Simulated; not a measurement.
Cell and atoms of liquid or glassy (it is in mid-quench) Si21Ge3O47: The frame is taken from the quench, at a set temperature of 2465 K (mean kinetic temperature of the ramp that ends there 2849 K), run with the CHGNet potential and a short-range wall. O atoms were pushed apart under 1.9 Å during the dynamics, to hinder bonds among them. The volume is set by the preparation, not predicted. It is a model cell: composition and starting density were chosen by hand, and all elements were melted together. Formal charges leave 2 electrons over. The stretch lasted under a few ps.

```yaml
crystal:
  lattice:
    - [10.08352, 0.00000, 0.00000]
    - [0.00000, 10.08352, 0.00000]
    - [0.00000, 0.00000, 10.08352]
  atoms:
    - { symbol: Si, position: [0.77319, 0.25517, 0.71079] }
    - { symbol: Si, position: [0.52993, 0.89179, 0.08344] }
    - { symbol: Si, position: [0.75558, 0.92025, 0.26672] }
    - { symbol: Si, position: [0.77070, 0.44179, 0.45965] }
    - { symbol: Si, position: [0.24793, 0.93595, 0.02522] }
    - { symbol: Si, position: [0.31987, 0.68273, 0.48457] }
    - { symbol: Si, position: [0.00836, 0.15183, 0.57188] }
    - { symbol: Si, position: [0.99074, 0.78460, 0.11443] }
    - { symbol: Si, position: [0.86553, 0.32488, 0.99683] }
    - { symbol: Si, position: [0.07334, 0.59583, 0.33585] }
    - { symbol: Si, position: [0.44704, 0.85532, 0.82905] }
    - { symbol: Si, position: [0.11174, 0.22934, 0.34772] }
    - { symbol: Si, position: [0.57960, 0.66565, 0.32427] }
    - { symbol: Si, position: [0.26061, 0.26057, 0.59629] }
    - { symbol: Si, position: [0.51748, 0.10287, 0.61770] }
    - { symbol: Si, position: [0.12174, 0.85597, 0.53272] }
    - { symbol: Si, position: [0.09402, 0.43677, 0.11443] }
    - { symbol: Si, position: [0.27947, 0.50655, 0.70863] }
    - { symbol: Si, position: [0.61064, 0.41571, 0.13543] }
    - { symbol: Si, position: [0.11597, 0.18260, 0.05205] }
    - { symbol: Si, position: [0.66372, 0.19443, 0.32282] }
    - { symbol: Ge, position: [0.90201, 0.80774, 0.79746] }
    - { symbol: Ge, position: [0.42475, 0.56522, 0.95351] }
    - { symbol: Ge, position: [0.97227, 0.62250, 0.60267] }
    - { symbol: O, position: [0.66758, 0.94990, 0.13716] }
    - { symbol: O, position: [0.98644, 0.24515, 0.44952] }
    - { symbol: O, position: [0.97050, 0.19753, 0.08411] }
    - { symbol: O, position: [0.21651, 0.61530, 0.39538] }
    - { symbol: O, position: [0.78243, 0.40998, 0.12179] }
    - { symbol: O, position: [0.49451, 0.70244, 0.82213] }
    - { symbol: O, position: [0.75984, 0.06215, 0.34496] }
    - { symbol: O, position: [0.48472, 0.94832, 0.68394] }
    - { symbol: O, position: [0.44505, 0.73470, 0.39922] }
    - { symbol: O, position: [0.78750, 0.37928, 0.60768] }
    - { symbol: O, position: [0.34358, 0.61156, 0.60954] }
    - { symbol: O, position: [0.24737, 0.28173, 0.41544] }
    - { symbol: O, position: [0.29144, 0.88406, 0.85995] }
    - { symbol: O, position: [0.58242, 0.25913, 0.20743] }
    - { symbol: O, position: [0.02497, 0.74533, 0.45831] }
    - { symbol: O, position: [0.88471, 0.61696, 0.75207] }
    - { symbol: O, position: [0.99929, 0.64339, 0.16834] }
    - { symbol: O, position: [0.53291, 0.15062, 0.44495] }
    - { symbol: O, position: [0.70400, 0.79762, 0.35182] }
    - { symbol: O, position: [0.18507, 0.08109, 0.94608] }
    - { symbol: O, position: [0.04177, 0.00295, 0.55288] }
    - { symbol: O, position: [0.75460, 0.31853, 0.37398] }
    - { symbol: O, position: [0.21471, 0.55392, 0.13068] }
    - { symbol: O, position: [0.75669, 0.32584, 0.86923] }
    - { symbol: O, position: [0.53371, 0.72607, 0.10983] }
    - { symbol: O, position: [0.90907, 0.89735, 0.21861] }
    - { symbol: O, position: [0.16593, 0.16165, 0.22335] }
    - { symbol: O, position: [0.65907, 0.55807, 0.46096] }
    - { symbol: O, position: [0.36806, 0.15035, 0.58488] }
    - { symbol: O, position: [0.53094, 0.43160, 0.98457] }
    - { symbol: O, position: [0.26719, 0.84167, 0.50221] }
    - { symbol: O, position: [0.36777, 0.93842, 0.12590] }
    - { symbol: O, position: [0.10975, 0.50237, 0.63743] }
    - { symbol: O, position: [0.06693, 0.78661, 0.68366] }
    - { symbol: O, position: [0.88847, 0.16159, 0.68612] }
    - { symbol: O, position: [0.98278, 0.44302, 0.98350] }
    - { symbol: O, position: [0.64188, 0.18682, 0.67902] }
    - { symbol: O, position: [0.34791, 0.34243, 0.68583] }
    - { symbol: O, position: [0.54032, 0.53526, 0.22252] }
    - { symbol: O, position: [0.15494, 0.81934, 0.09444] }
    - { symbol: O, position: [0.18457, 0.31839, 0.02811] }
    - { symbol: O, position: [0.97464, 0.51980, 0.44453] }
    - { symbol: O, position: [0.24893, 0.52016, 0.88543] }
    - { symbol: O, position: [0.89238, 0.76735, 0.97166] }
    - { symbol: O, position: [0.52439, 0.93989, 0.93965] }
    - { symbol: O, position: [0.06712, 0.41651, 0.27975] }
    - { symbol: O, position: [0.11699, 0.21542, 0.67353] }
```

Computed with PBE, scalar-relativistic without spin-orbit coupling (plane waves to 420 eV, PAW). Sampling: the zone centre alone; Fermi-Dirac width 0.1 eV; no spin polarisation.

Q: What static pressure (without the ions' kinetic part) does the frame have on this sampling and cutoff?

A: 0.31 GPa

Q: Predict the force on each atom.

A: 
| atom | Fx | Fy | Fz |
|---|---|---|---|
| Si1 | -0.84 | 4.82 | 2.10 |
| Si2 | -1.93 | -2.97 | 3.03 |
| Si3 | 1.73 | 0.41 | -0.45 |
| Si4 | 0.31 | 2.09 | 3.15 |
| Si5 | -0.83 | -0.77 | -4.45 |
| Si6 | 1.40 | 6.02 | -5.36 |
| Si7 | -1.16 | 0.33 | 6.00 |
| Si8 | -1.77 | 4.43 | -3.24 |
| Si9 | 0.41 | 3.27 | 1.23 |
| Si10 | -1.59 | -0.72 | -2.78 |
| Si11 | -0.15 | 2.43 | -3.37 |
| Si12 | 1.05 | 5.57 | 0.45 |
| Si13 | 0.35 | 0.83 | 0.88 |
| Si14 | -3.57 | -3.18 | -4.00 |
| Si15 | -0.99 | -1.44 | -3.24 |
| Si16 | -7.02 | 1.07 | 4.72 |
| Si17 | 4.05 | 2.70 | -3.06 |
| Si18 | -5.54 | -2.72 | 2.14 |
| Si19 | 0.47 | -1.26 | -0.21 |
| Si20 | 5.70 | -1.66 | 0.59 |
| Si21 | -2.27 | -2.34 | 5.72 |
| Ge22 | -1.04 | 0.17 | -0.30 |
| Ge23 | -2.15 | 2.43 | 0.67 |
| Ge24 | 3.43 | -0.58 | 1.74 |
| O25 | -0.70 | 0.87 | 0.17 |
| O26 | -0.08 | -0.76 | -2.51 |
| O27 | -8.29 | 1.42 | -1.37 |
| O28 | -0.40 | -1.92 | -1.77 |
| O29 | -2.51 | -1.17 | -1.11 |
| O30 | -0.53 | -1.98 | 0.96 |
| O31 | -0.09 | 0.88 | -0.67 |
| O32 | 0.96 | 0.51 | 0.63 |
| O33 | 3.07 | -2.06 | -1.37 |
| O34 | 0.33 | 1.53 | -0.12 |
| O35 | 2.50 | -2.66 | 5.56 |
| O36 | -0.65 | -0.17 | 4.01 |
| O37 | -0.30 | -0.58 | 2.34 |
| O38 | -0.89 | 1.98 | -3.22 |
| O39 | -0.65 | 0.03 | -2.33 |
| O40 | -0.82 | 0.90 | -1.02 |
| O41 | -0.05 | -4.24 | 5.86 |
| O42 | 3.96 | -0.23 | -1.17 |
| O43 | -2.41 | -3.15 | -0.24 |
| O44 | -0.42 | -2.13 | 3.20 |
| O45 | 1.63 | -3.23 | -2.28 |
| O46 | 0.11 | -1.66 | -2.19 |
| O47 | -0.58 | -1.16 | -0.01 |
| O48 | 2.45 | -2.18 | -0.13 |
| O49 | -0.05 | 2.28 | 0.23 |
| O50 | 1.63 | -1.53 | -1.37 |
| O51 | -0.61 | -2.73 | -3.23 |
| O52 | 0.41 | 0.87 | -2.03 |
| O53 | -0.18 | -3.22 | 1.61 |
| O54 | 1.05 | -0.61 | 1.47 |
| O55 | 2.95 | -0.27 | -0.28 |
| O56 | 2.53 | 0.59 | 1.03 |
| O57 | 3.36 | 0.03 | 1.64 |
| O58 | 1.05 | -0.14 | -1.07 |
| O59 | 2.68 | -2.77 | -1.14 |
| O60 | -0.69 | -1.25 | 1.25 |
| O61 | -4.18 | -2.21 | 0.24 |
| O62 | 1.13 | 8.75 | 3.59 |
| O63 | 1.75 | -1.40 | 1.61 |
| O64 | -2.13 | 1.96 | -0.56 |
| O65 | 0.37 | 1.85 | 1.03 |
| O66 | -5.29 | -0.30 | 1.44 |
| O67 | 3.98 | 0.99 | -4.00 |
| O68 | 2.27 | 0.64 | 2.97 |
| O69 | 1.39 | 1.20 | -3.26 |
| O70 | 0.17 | -1.40 | -2.48 |
| O71 | 2.74 | 0.87 | -1.88 |
(forces in eV/Å)
